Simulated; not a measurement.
Some atoms of an NVE trajectory of WSe2 (2H layers), cell W32Se64, begun in the crystal structure [in the run: it stayed crystalline; mean temperature 298 K (target 300 K); density 9.34 g/cm³]; time step 3.0 fs, velocity Verlet. The numbers are results of PBE + D3(BJ), large-core Se (plane waves, PAW), not measurements. On the run's last frame a denser k-mesh moved the forces by 0.024 eV/Å rms, the static pressure by -0.45 GPa and the free energy by -23 meV/atom, which is about how far such values are converged.

```
atom  mass (u)                  x y z (Å)                       v (Å/fs)                 F (eV/Å)
----  --------  -------------------------  -----------------------------  -----------------------
W10    183.840   -0.04322 1.97499 3.20397   -0.001961 0.000531 -0.000586   -0.1368 0.0861 -0.3145
W35    183.840    3.29555 3.77951 9.67962  -0.000569 -0.000326 -0.000627    0.0274 0.2751 -0.0277
Se37    78.971    4.94091 6.65731 4.96482   -0.001485 -0.000691 0.000840   -0.3817 0.1329 -0.7028
Se53    78.971    6.50205 3.84506 4.98872  -0.000105 -0.001916 -0.000028  -0.0076 -0.6999 -0.0125
Se61    78.971    8.16598 6.75583 4.92287  -0.001638 -0.001900 -0.000264    0.3787 -0.4170 0.4637
Se76    78.971   11.42830 0.91235 1.60003   0.003324 -0.000090 -0.001801   -0.1162 0.9635 -1.1680
W82    183.840    9.78648 1.92697 3.24025  -0.000600 -0.000265 -0.001747   -1.1073 -0.1812 0.4742
W96    183.840  11.48865 10.46276 3.15811    -0.000023 0.000180 0.000557   -0.5398 -0.0835 0.7689
```

### Question
Give their positions one step later.

### Answer
x' = x + vΔt + FΔt²/(2m), with 1 eV/(Å·u) = 0.0096485 Å/fs².
```json
[
 {"atom": "W10", "x' y' z' (Å)": "-0.04914 1.97661 3.20214"},
 {"atom": "W35", "x' y' z' (Å)": "3.29385 3.77860 9.67773"},
 {"atom": "Se37", "x' y' z' (Å)": "4.93624 6.65531 4.96695"},
 {"atom": "Se53", "x' y' z' (Å)": "6.50174 3.83892 4.98863"},
 {"atom": "Se61", "x' y' z' (Å)": "8.16127 6.74990 4.92233"},
 {"atom": "Se76", "x' y' z' (Å)": "11.43821 0.91262 1.59398"},
 {"atom": "W82", "x' y' z' (Å)": "9.78442 1.92613 3.23512"},
 {"atom": "W96", "x' y' z' (Å)": "11.48845 10.46328 3.15996"}
]
```
